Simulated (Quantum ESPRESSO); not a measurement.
Troubleshooting Quantum ESPRESSO: a failed run on AlAu4 (C2/m, 5 atoms in the cell). The aim is a self-consistent single point with DFT, PBEsol, plane waves, GBRV 1.5 ultrasoft (PBESOL) pseudopotentials.

Cell that was meant: a = 2.9694 Å, b = 2.9694 Å, c = 10.9180 Å, α = 94.15°, β = 94.15°, γ = 70.51°.

Part of the input:

```fortran
/
ATOMIC_SPECIES
Al    26.9815  al_pbesol_v1.uspp.F.UPF
Au   196.9666  Au.pbe.UPF
CELL_PARAMETERS {alat}
   0.8165660170    -0.5772520593     0.0000000000
   0.8165660170     0.5772520593     0.0000000000
```

Log, with long lists cut:

```
 %%%%%%%%%%%%%%%%%%%%%%%%%%%%%%%%%%%%%%%%%%%%%%%%%%%%%%%%%%%%%%%%%%%%%%%%%%%%%%
     Error in routine readpp (1):
     file ./Au.pbe.UPF not found
 %%%%%%%%%%%%%%%%%%%%%%%%%%%%%%%%%%%%%%%%%%%%%%%%%%%%%%%%%%%%%%%%%%%%%%%%%%%%%%

     stopping ...
```

Q: Read the log: what does the program object to, and what is the fix?

A: The fault is a potential or basis that cannot be found. The input names a file or set that is not where the program looks, or that does not exist under that name. To fix it, correct the name or place the file. The program stopped before any SCF iteration.

An input that runs soundly differs in these lines (not the only fix; some lines may just follow from the change or write a value another way):
```diff
-Au   196.9666  Au.pbe.UPF
+Au   196.9666  au_pbesol_v1.uspp.F.UPF
```

With that input, the run converged in 15 iterations: free energy E − TS -6336.2321 eV; Fermi level (on the code's own zero) 12.78 eV; pressure -8.39 GPa; largest force (vector length) 0.141 eV/Å (DFT, PBEsol, plane waves, GBRV 1.5 ultrasoft (PBESOL) pseudopotentials).

On the sound input: the starting cell comes from a database of computed structures (which also holds hypothetical and non-ambient phases and stackings), without a prior relaxation at this level. With a pressure of about -8 GPa the cell is away from its equilibrium volume at this level.
